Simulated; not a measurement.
This concerns the energy change from cell B to cell A (O taken out). Reaction: cell B → cell A + 1/2 O2 (gas). The sign is products less reactants.

Cell A: a periodic stack of composition Hf40O79, 9.90 g/cm³, strained in plane, with a, b and their angle held at those of HfO2 (fluorite, Fm-3m); spin state with PBE: run without spin, k-point mesh 3×4×1.
```
CELL_PARAMETERS angstrom
      8.05988     0.00007    -0.02136
      0.00004     5.09743     0.03256
     -0.08863     0.21363    34.29381
ATOMIC_POSITIONS crystal
  Hf 0.98104 0.93319 0.46331
  Hf 0.16874 0.55939 0.04891
  O  0.03962 0.87813 0.07668
  O  0.04765 0.33840 0.09496
  Hf 0.86602 0.13736 0.05338
  O  0.49979 0.66834 0.21443
  O  0.73415 0.30167 0.09916
  Hf 0.60649 0.94398 0.17410
  O  0.72539 0.76132 0.12802
  O  0.57521 0.15289 0.23067
  Hf 0.90052 0.47803 0.13960
  O  0.42347 0.20329 0.15813
  O  0.82451 0.70696 0.20259
  Hf 0.56012 0.58960 0.08725
  O  0.80674 0.19693 0.17574
  O  0.41488 0.72684 0.13913
  Hf 0.22949 0.04137 0.11425
  O  0.10898 0.25236 0.16470
  Hf 0.00964 0.99461 0.20585
  O  0.10134 0.75532 0.15624
  Hf 0.29475 0.50917 0.18257
  O  0.18918 0.72717 0.23214
  O  0.23082 0.22593 0.23334
  O  0.69212 0.78161 0.36004
  O  0.91947 0.21398 0.25157
  Hf 0.82516 0.95178 0.31575
  O  0.91790 0.68575 0.27860
  O  0.63232 0.31705 0.38058
  O  0.67808 0.28229 0.30484
  Hf 0.71344 0.47535 0.24830
  O  0.59617 0.74684 0.28728
  Hf 0.39567 0.94106 0.25828
  O  0.07588 0.64950 0.42814
  O  0.34288 0.20327 0.30420
  Hf 0.21543 0.98379 0.35009
  O  0.28355 0.70788 0.30775
  O  0.17648 0.20041 0.45803
  Hf 0.50527 0.49360 0.33678
  O  0.02173 0.21968 0.32586
  O  0.39712 0.80531 0.38677
  Hf 0.11898 0.43253 0.27899
  O  0.30260 0.32510 0.37502
  O  0.00488 0.76367 0.35526
  O  0.88201 0.99448 0.99027
  O  0.91932 0.49352 0.02954
  O  0.87246 0.16434 0.42055
  Hf 0.86197 0.52525 0.39431
  O  0.75826 0.70798 0.43799
  Hf 0.60382 0.99451 0.41768
  O  0.35539 0.83760 0.06807
  O  0.48713 0.25522 0.45289
  Hf 0.41832 0.07608 0.01904
  O  0.35554 0.33192 0.08186
  Hf 0.71814 0.65374 0.99484
  O  0.21326 0.26363 0.01246
  O  0.66225 0.87022 0.04769
  Hf 0.30642 0.49424 0.42791
  O  0.58951 0.38637 0.02979
  O  0.25012 0.76528 0.99964
  Hf 0.35364 0.12691 0.50309
  Hf 0.43860 0.73702 0.91688
  O  0.36805 0.95961 0.86012
  O  0.42204 0.42989 0.87862
  Hf 0.19071 0.22672 0.88446
  O  0.88668 0.98995 0.74182
  O  0.07396 0.50096 0.83884
  Hf 0.97181 0.27654 0.79152
  O  0.06412 0.99523 0.84027
  O  0.85441 0.48583 0.74126
  Hf 0.26130 0.78019 0.81148
  O  0.75451 0.54153 0.81190
  O  0.17529 0.06890 0.77441
  Hf 0.86157 0.76129 0.85961
  O  0.15934 0.55427 0.76244
  O  0.77726 0.03268 0.81572
  Hf 0.56880 0.24289 0.83961
  O  0.41709 0.45604 0.80352
  Hf 0.36694 0.27666 0.74580
  O  0.48091 0.98571 0.78932
  Hf 0.68700 0.78548 0.76580
  O  0.57423 0.07885 0.71790
  O  0.51573 0.59542 0.73430
  O  0.06460 0.95476 0.59705
  O  0.28440 0.49821 0.68714
  Hf 0.17018 0.23234 0.64350
  O  0.25483 0.00848 0.70217
  O  0.01796 0.45259 0.59869
  O  0.98305 0.48399 0.67055
  Hf 0.06676 0.73374 0.71284
  O  0.96259 0.98723 0.66786
  Hf 0.78655 0.24232 0.69229
  O  0.43187 0.88780 0.55307
  O  0.67571 0.56850 0.66673
  Hf 0.53506 0.18028 0.59291
  O  0.66080 0.04780 0.64452
  O  0.52330 0.34822 0.53307
  Hf 0.84424 0.73434 0.62365
  O  0.34482 0.43305 0.60887
  O  0.75920 0.97331 0.57483
  Hf 0.47161 0.79491 0.67874
  O  0.68450 0.51183 0.59049
  O  0.35571 0.95362 0.62940
  O  0.27453 0.02929 0.93271
  O  0.18742 0.55593 0.91941
  O  0.19565 0.36759 0.53594
  Hf 0.21794 0.67993 0.57105
  O  0.12383 0.90163 0.51886
  Hf 0.96292 0.18236 0.54772
  O  0.65385 0.92559 0.89069
  O  0.87479 0.50009 0.52091
  Hf 0.74942 0.20463 0.93304
  O  0.80489 0.99919 0.50280
  O  0.75843 0.40909 0.88101
  Hf 0.07779 0.80578 0.95708
  O  0.57095 0.47114 0.95115
  O  0.96631 0.01804 0.91034
  Hf 0.67117 0.68392 0.53287
  O  0.88763 0.52252 0.95358
  O  0.56542 0.95614 0.96913
```

Cell B: a periodic stack of composition Hf40O80, 9.88 g/cm³, strained in plane, with a, b and their angle held at those of HfO2 (fluorite, Fm-3m); spin state with PBE: run without spin, k-point mesh 3×4×1.
```xyz
120
Lattice="8.0599 0.0000 0.0000 0.0000 5.0975 0.0000 0.0000 0.0000 34.4412" Properties=species:S:1:pos:R:3 pbc="T T T"
Hf     7.9928     4.9960    15.8749
Hf     1.4027     2.7458     1.7724
O      8.1814     3.9418     2.9550
O      0.4477     1.3246     3.2424
Hf     7.0510     0.4322     2.0052
O      4.0982     3.7121     7.4820
O      5.9706     1.6262     3.4413
Hf     5.0748    -0.0489     6.0991
O      5.9224     3.9788     4.5272
O      4.6933     1.1132     8.0077
Hf     7.4746     2.6107     4.5605
O      3.4941     1.2094     5.5769
O      6.6782     4.0398     7.2065
Hf     4.5245     3.0504     3.1516
O      6.6284     1.3252     6.0881
O      3.4599     3.8765     4.9074
Hf     2.1065     0.3083     4.1916
O      0.9900     1.5931     5.6582
Hf     0.1419     0.3324     7.1405
O      0.9375     4.1202     5.5788
Hf     2.4480     2.8486     6.4431
O      1.5937     4.0241     8.1446
O      1.8988     1.4751     8.0826
O      5.6652     4.2667    12.4073
O      7.4864     1.3929     8.8177
Hf     6.7212     0.1521    10.9326
O      7.4448     3.8115     9.7429
O      5.2478     1.8740    13.0565
O      5.4592     1.7693    10.5192
Hf     5.8085     2.7566     8.6371
O      4.8544     4.1573     9.9566
Hf     3.2648     0.0344     8.9684
O      0.7267     3.5727    14.6366
O      2.7417     1.3841    10.5364
Hf     1.8225     5.4015    12.1595
O      2.3678     3.9598    10.7265
O      1.5452     1.2213    15.6011
Hf     4.1452     2.8806    11.6596
O      0.1896     1.5967    11.4441
O      3.2977     4.4651    13.4127
Hf     1.0133     2.5658     9.7112
O      2.6143     2.0180    13.0070
O      0.1075     4.3412    12.2728
O      7.3775     4.6403     0.1175
O      7.4274     2.1678     1.0485
O      7.0812     1.1604    14.5095
Hf     7.0926     2.9368    13.4610
O      6.2704     3.8909    15.0042
Hf     5.0321     0.3204    14.3983
O      2.8324     4.3859     2.4327
O      4.0508     1.6036    15.6070
Hf     3.4595     0.2307     0.6184
O      3.8470     4.1914    16.1721
O      2.8279     1.9043     3.1031
Hf     5.8731     3.1123    -0.0276
O      1.8063     1.1838     0.5822
O      5.3082     4.3467     1.7152
Hf     2.6248     2.9027    14.8322
O      4.6272     1.9048     1.1182
O      2.1248     3.7039     0.0562
Hf     2.7913     0.7108    17.1930
Hf     3.6323     3.5028    31.6189
O      2.9992     4.6540    29.6279
O      3.4166     1.9492    30.2771
Hf     1.5718     0.8864    30.6817
O      7.0707    -0.2010    25.3653
O      0.4149     2.2265    28.6647
Hf     7.6511     1.2574    26.9318
O      0.4970    -0.5180    29.4935
O      6.7656     2.3480    25.3033
Hf     1.9432     3.6710    28.1533
O      5.9227     2.4390    27.7570
O      1.2196     0.0116    26.9635
Hf     6.8419     3.5192    29.3801
O      1.1780     2.4302    26.0383
O      6.2966    -0.1367    27.9471
Hf     4.5192     0.9425    28.8803
O      3.2052     2.0538    27.7399
Hf     2.8559     1.0665    25.8577
O      3.8100    -0.3341    27.1772
Hf     5.3996     3.7887    26.1890
O      4.5662     0.1111    24.7026
O      3.9711     2.7099    25.2283
O      0.4831    -0.1186    20.1757
O      2.0360     2.4980    23.3087
Hf     1.1898     1.2125    21.7811
O      1.9862    -0.2167    24.4271
O      0.1568     2.4986    20.4630
O      7.6744     2.2301    22.8788
Hf     0.4626     3.4908    24.3612
O      7.7269    -0.2970    22.7994
Hf     6.2164     0.9746    23.6637
O      3.3562     4.5740    18.9358
O      5.1703     2.6138    22.7975
Hf     4.1399     0.7727    20.3723
O      5.2045    -0.0534    22.1281
O      4.0372     1.9184    18.3388
Hf     6.5579     3.5148    21.4123
O      2.6938     2.1970    20.6620
O      5.8320     4.5347    19.6533
Hf     3.5896     3.8721    23.3197
O      5.8365     1.9188    20.3237
O      2.7420    -0.1556    21.7478
O      2.3940    -0.0677    32.2248
O      1.5832     2.6628    31.7301
O      1.2370     1.6553    18.2691
Hf     1.6134     3.3909    19.2259
O      1.2869     4.2804    17.3381
Hf     7.2617     1.0773    18.9930
O      5.3667     4.4556    30.6333
O      6.8581     2.6394    17.8028
Hf     6.0396     0.9205    32.0528
O      6.5396     0.1193    17.2768
O      6.0501     1.8052    30.2276
Hf     0.6716     3.9247    33.0956
O      4.6136     2.2196    32.8276
O      7.9377     0.2505    31.8573
Hf     5.2049     3.5925    17.8390
O      7.1192     2.6018    32.8217
O      4.8174     4.7293    33.3927
```

Reference: an isolated O2 molecule (triplet) in a box of 11 × 11 × 13 Å.

All numbers come from an electronic-structure code, plane waves with PAW, the program's default PAW set, cutoff 420 eV. The structures are at rest with PBE, within the held lattices. Neutral cells; Fermi-Dirac smearing of at most 0.05 eV in the solids, energies taken to zero width. Cell B's start was prepared with the learned potential CHGNet; both stacks are relaxed on a coarser mesh till forces fall under 0.03 eV/Å, which some starts already meet. A dispersion term (D3(BJ), or D4 for r2SCAN) was computed beside these levels and is taken off wherever the name lacks it. Space groups of crystals are read within 0.01 Å. Static lattices, no vibrational contributions. Cells are local rest points, mostly with their start's symmetry. Spin-orbit coupling is left out. Values are for these cell sizes. Cell B has symmetry P2₁ within 0.02 Å and got no random move, so less symmetric positions, which may lie lower, weren't tried. Cell A has no symmetry (P1) and differs from cell B also far from the missing O, so the value includes a rearrangement of the whole stack and is not that of a local vacancy alone.

Task: Give the value at the level PBE.

Result: 6.13 eV, for cell B → cell A + 1/2 O2 (gas).
